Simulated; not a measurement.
Functionals compared on a Pt slab with (111) faces (7 atoms a cell, 7 planes), at the in-plane lattice given, in the program (plane waves, PAW). The structure was relaxed with PBE; the other rows are single points on it. Cutoff 420 eV (500 eV for r2SCAN).

End structure:

```xyz
7
Lattice="2.7719 0.0000 0.0000 1.3859 2.4005 0.0000 0.0000 0.0000 31.0000" Properties=species:S:1:pos:R:3 pbc="T T T"
Pt     0.0000     0.0000     7.8084
Pt     1.3859     0.8002    10.1486
Pt     2.7719     1.6003    12.4677
Pt     0.0000     0.0000    14.7896
Pt     1.3859     0.8002    17.1116
Pt     2.7719     1.6003    19.4306
Pt     0.0000     0.0000    21.7709
```

Set-up: 7 atoms; mesh 12x12x1; 0.1 eV smearing; dipole correction on; all atoms relaxed; held to the start's symmetry, so lower structures may exist; no spin, no spin-orbit, no U.

```json
[
 {"functional": "PBE", "work function of the top face (eV)": "5.71", "rough cost of the single point": "–"},
 {"functional": "r2SCAN", "work function of the top face (eV)": "[?]", "rough cost of the single point": "about 60 core-seconds (a rough figure)"}
]
```

### Question
Fill in the missing entries.

### Answer

- r2SCAN, work function of the top face (eV): 5.77

The program is a quantum-chemistry and plane-wave code.
